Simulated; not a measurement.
Start of a relaxation of zinc blende ZnTe, (001) cell, strained to ZnSe (held in plane at the lattice of ZnSe):

```
CELL_PARAMETERS angstrom
      4.05397     0.00000     0.00000
      0.00000     4.05397     0.00000
      0.00000     0.00000     6.47914
ATOMIC_POSITIONS crystal
  Zn 0.00000 0.00000 0.00000
  Te 0.50000 0.00000 0.25000
  Zn 0.50000 0.50000 0.50000
  Te 0.00000 0.50000 0.75000
```

The numbers are results of PBE (plane waves to 420 eV, PAW), not measurements. Scalar-relativistic, without spin–orbit coupling. Its k-point mesh 8×8×5, Fermi–Dirac width 0.01 eV.

Held fixed: cell quantities a, b, angles; free forces relaxed under 0.01 eV/Å.

### Question
What does it relax into, and how much energy is released?

### Answer
The energy falls by 0.019 eV, and the end has space group I-4m2, which the start had and the run cannot lower.

```
CELL_PARAMETERS angstrom
      4.05397     0.00000     0.00000
      0.00000     4.05397     0.00000
      0.00000     0.00000     6.63958
ATOMIC_POSITIONS crystal
  Zn 0.00000 0.00000 0.00000
  Te 0.50000 0.00000 0.25000
  Zn 0.50000 0.50000 0.50000
  Te 0.00000 0.50000 0.75000
```
